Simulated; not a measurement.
A periodic model of molten Si$_{30}$N$_{40}$Cu: The frame is taken from the liquid, at a set temperature of 3300 K (mean kinetic temperature of the stretch 3418 K), run with the CHGNet potential and a short-range wall. N atoms were pushed apart under 1.9 Å during the dynamics, to hinder bonds among them. The volume is set by the preparation, not predicted. It is a model cell: composition and starting density were chosen by hand, and all elements were melted together. Levels lie close to the Fermi energy in this frame, and no moments were tried. The stretch lasted under a few ps.

```
CELL_PARAMETERS angstrom
      9.28594     0.00000     0.00000
      0.00000     9.28594     0.00000
      0.00000     0.00000     9.28594
ATOMIC_POSITIONS crystal
  Si 0.92430 0.00655 0.68696
  Si 0.67343 0.70281 0.09769
  Si 0.12181 0.85944 0.93521
  Si 0.44692 0.99018 0.01936
  Si 0.16879 0.89078 0.20197
  Si 0.04845 0.60820 0.99575
  Si 0.94835 0.10926 0.34537
  Si 0.99206 0.47453 0.65777
  Si 0.37159 0.83549 0.70530
  Si 0.64605 0.17236 0.48922
  Si 0.80878 0.31318 0.78028
  Si 0.99131 0.35614 0.11978
  Si 0.37404 0.69320 0.06332
  Si 0.65835 0.92463 0.28205
  Si 0.55073 0.58291 0.63910
  Si 0.23102 0.98225 0.47457
  Si 0.73094 0.86932 0.55346
  Si 0.32758 0.67275 0.52394
  Si 0.35725 0.32600 0.58407
  Si 0.43996 0.18811 0.29513
  Si 0.04308 0.72887 0.59402
  Si 0.89404 0.90570 0.04519
  Si 0.66993 0.45093 0.35348
  Si 0.27480 0.54791 0.21859
  Si 0.55458 0.35244 0.07510
  Si 0.21949 0.32355 0.35641
  Si 0.76373 0.56796 0.79986
  Si 0.50470 0.17981 0.81478
  Si 0.37850 0.53120 0.84409
  Si 0.12207 0.24086 0.75762
  N  0.52340 0.25707 0.62989
  N  0.86193 0.60585 0.97790
  N  0.75179 0.16936 0.66678
  N  0.80787 0.44479 0.67155
  N  0.69454 0.55311 0.21103
  N  0.38800 0.37391 0.27126
  N  0.42860 0.51959 0.03331
  N  0.25396 0.99478 0.01348
  N  0.94581 0.92123 0.84285
  N  0.29380 0.78606 0.19709
  N  0.15080 0.68582 0.47068
  N  0.16208 0.06779 0.65718
  N  0.84096 0.08977 0.16581
  N  0.65393 0.99599 0.44986
  N  0.38358 0.63914 0.70772
  N  0.68824 0.41338 0.15719
  N  0.93131 0.87435 0.57042
  N  0.05417 0.51325 0.17920
  N  0.21970 0.66241 0.95389
  N  0.05921 0.26705 0.25486
  N  0.49521 0.99238 0.20584
  N  0.52738 0.74796 0.95257
  N  0.51427 0.55919 0.38252
  N  0.37946 0.87275 0.50087
  N  0.02306 0.76392 0.13163
  N  0.63602 0.71966 0.59545
  N  0.29985 0.32103 0.81367
  N  0.68711 0.24421 0.31983
  N  0.17807 0.33752 0.58142
  N  0.96756 0.28966 0.84611
  N  0.10106 0.93780 0.37336
  N  0.52362 0.19866 0.99553
  N  0.93551 0.63868 0.77327
  N  0.58971 0.46737 0.82335
  N  0.15749 0.80252 0.73949
  N  0.30305 0.17799 0.43602
  N  0.74124 0.87761 0.14022
  N  0.90442 0.18923 0.05570
  N  0.42643 0.50451 0.52448
  N  0.50348 0.97193 0.83392
  Cu 0.17103 0.12378 0.14059
```

Computed with PBE, scalar-relativistic without spin-orbit coupling (plane waves to 420 eV, PAW). Sampling: the zone centre alone; Fermi-Dirac width 0.1 eV; no spin polarisation, though the count of electrons is odd. One k-point is coarse where levels lie close to the Fermi energy, as here: forces can move by some tenths of an eV/Å on a denser mesh.

Question: What static pressure (without the ions' kinetic part) does the frame have on this sampling and cutoff?

Answer: 5.49 GPa

Question: List the forces that the calculation returns.

Answer: 
```
atom     Fx     Fy     Fz
----  -----  -----  -----
Si1    1.58   4.24   0.43
Si2    0.01  -0.35  -2.00
Si3    1.86   0.22  -5.63
Si4    1.28  -0.06  -0.19
Si5   -6.27   1.70   1.85
Si6   -2.30  -0.14   3.25
Si7    0.51   0.73  -0.45
Si8    1.30   1.64   0.15
Si9   -1.38   3.66   2.19
Si10   1.45   2.22   4.14
Si11  -3.43  -6.19   0.22
Si12  -2.69  -1.72  -2.32
Si13   2.65   2.73  -2.52
Si14  -4.48   1.50   1.06
Si15   0.72  -4.55   1.92
Si16   1.81   4.49   5.17
Si17   1.16  -2.76   0.37
Si18  -3.04  -0.34  -4.04
Si19   1.33  -0.70   2.25
Si20   1.58  -1.30  -1.09
Si21  -0.98   0.95   5.71
Si22  -0.26   1.81   0.46
Si23  -0.88  -1.85   1.86
Si24  -1.71  -2.72   2.97
Si25  -5.22   1.71  -1.89
Si26  -3.43   0.84   0.27
Si27   0.10   1.76   3.35
Si28  -1.19  -0.49  -2.97
Si29  -0.67  -5.14   5.39
Si30   3.72  -1.02  -2.51
N31   -0.91  -1.90  -0.58
N32   -4.62  -0.37  -0.12
N33    2.60  -3.05   0.18
N34   -0.45   1.28  -4.45
N35    1.30   4.22  -2.81
N36   -1.54  -2.41  -2.07
N37   -0.53  -3.50   1.34
N38   -1.71  -1.36  -0.53
N39   -0.39  -0.38   7.97
N40    7.20  -6.61   0.44
N41    3.67  -2.50  -2.18
N42   -2.76   0.52   1.02
N43    4.65   0.84  -1.71
N44    0.15  -0.63   0.13
N45   -0.13   5.60  -0.54
N46    3.67   2.01  -1.19
N47   -4.63  -1.45  -2.49
N48    2.41   2.03  -3.12
N49    0.47  -0.30  -1.07
N50    3.40  -3.93   5.19
N51   -0.31   1.96   0.44
N52    0.25   0.78   4.51
N53   -0.92  -0.76   1.57
N54   -0.06  -2.75   3.74
N55   -0.06   5.74  -3.74
N56    3.44   3.96   0.12
N57    1.43   1.02  -0.84
N58   -2.36   0.13   4.58
N59   -4.61   2.57  -1.42
N60    4.83   0.42  -0.82
N61   -2.01   0.82  -4.72
N62    0.07  -1.74  -0.51
N63    4.04   0.56  -2.59
N64   -0.77   2.33  -1.89
N65    3.51   1.25   0.38
N66    2.20  -3.23  -0.78
N67    0.58  -5.44  -3.56
N68   -1.60   0.26   0.78
N69    0.34  -0.70  -3.44
N70   -2.19   2.23  -1.78
Cu71  -0.76   1.60  -0.85
```
(forces in eV/Å)
